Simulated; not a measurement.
The parent structure is NbAs (space group I4_1md, No. 109; a = 3.474 Å, c = 11.749 Å).

(Cell as relaxed with PBE.)

Levels (PAW): PBE (420 eV, without spin-orbit coupling); r2SCAN (500 eV, scalar-relativistic without spin-orbit coupling).

Each level relaxes its own structure.

```csv
base,PBE,r2SCAN
volume per atom,17.72 Å³,17.59 Å³
lattice parameter a,3.474 Å,3.458 Å
band gap,zero,zero
```

Perturbation: full substitution Nb → Zn; the structure is relaxed again.

```json
[
 {"quantity": "c/a ratio", "PBE": "3.154", "r2SCAN": "…"},
 {"quantity": "band gap", "PBE": "zero", "r2SCAN": "…"},
 {"quantity": "shortest interatomic distance", "PBE": "2.640 Å", "r2SCAN": "…"}
]
```

### Question
Given the PBE results, estimate those of r2SCAN.

### Answer

- c/a ratio, r2SCAN: 3.210
- band gap, r2SCAN: zero
- shortest interatomic distance, r2SCAN: 2.602 Å

PBE's c/a ratio lies 0.056 below r2SCAN's; PBE's shortest interatomic distance lies 0.0373 Å above r2SCAN's (1.4 %); the two agree on the band gap. Neither level is exact; r2SCAN is the comparison here, not a measurement.

Stability against distortions was not tested. As relaxed here, ZnAs is a hypothetical phase, not in the database extracts checked. The final runs are not spin-polarised. A zero or small gap of NbAs can be the functional's error rather than a property of the material.
